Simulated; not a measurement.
We look at the energy of the reaction as written. Reaction: 1/2 cell B → cell A. A negative value means that the right-hand side lies lower.

Cell A: a sheet of composition Bi, 1 atom, square cell of 3.13 Å (9.8 Å²), symmetry P4/mmm, 0.0 Å thick under 16 Å of vacuum, in-plane vectors relaxed; planes from bottom to top: Bi; a model cell; spin state with PBE: run without spin, k-point mesh 20×20×1.
```yaml
crystal:
  lattice:
    - [3.12972, 0.00000, 0.00000]
    - [0.00000, 3.12972, 0.00000]
    - [0.00000, 0.00000, 16.00000]
  atoms:
    - { symbol: Bi, position: [0.00000, 0.00000, 0.50000] }
```

Cell B: a sheet of composition Bi2, 2 atoms, hexagonal cell of 4.34 Å (16.3 Å²), symmetry P-3m1, 1.7 Å thick under 16 Å of vacuum, in-plane vectors relaxed; planes from bottom to top: Bi × 2; a model cell; spin state with PBE: run without spin, k-point mesh 18×18×1.
```yaml
crystal:
  lattice:
    - [4.33976, 0.00000, 0.00000]
    - [-2.16988, 3.75834, 0.00000]
    - [0.00000, 0.00000, 17.74000]
  atoms:
    - { symbol: Bi, position: [0.33333, 0.66667, 0.54869] }
    - { symbol: Bi, position: [0.66667, 0.33333, 0.45131] }
```

Plane-wave PAW calculations with the program, its PAW set soft_1, cutoff 420 eV, 500 eV for r2SCAN. The structures are at rest with PBE; other levels are single points on them. Neutral cells; Fermi-Dirac smearing of at most 0.10 eV in the solids, energies taken to zero width. The lattices are those relaxed with PBE, so at other levels the solids can be strained, which adds to the spread. A dispersion term (D3(BJ), or D4 for r2SCAN) was computed beside these levels and is taken off wherever the name lacks it. No zero-point or thermal terms. The runs are scalar-relativistic, without spin-orbit coupling. The cells' k-point meshes differ in density, so the last digit is unsettled. Cell A has symmetry P4/mmm and got no random move, so less symmetric positions, which may lie lower, weren't tried. Cell B has symmetry P-3m1 and got no random move, so less symmetric positions, which may lie lower, weren't tried.

Predict the value from PBE.

0.45 eV, for 1/2 cell B → cell A.

List the value at the remaining levels and say how far they part.


```
Functional  value (eV)  less PBE
----------  ----------  --------
r2SCAN            0.53      0.08
```

The two levels part by 0.08 eV and agree that cell B lies lower per atom. Without a reference value, this doesn't show which is nearer the truth.
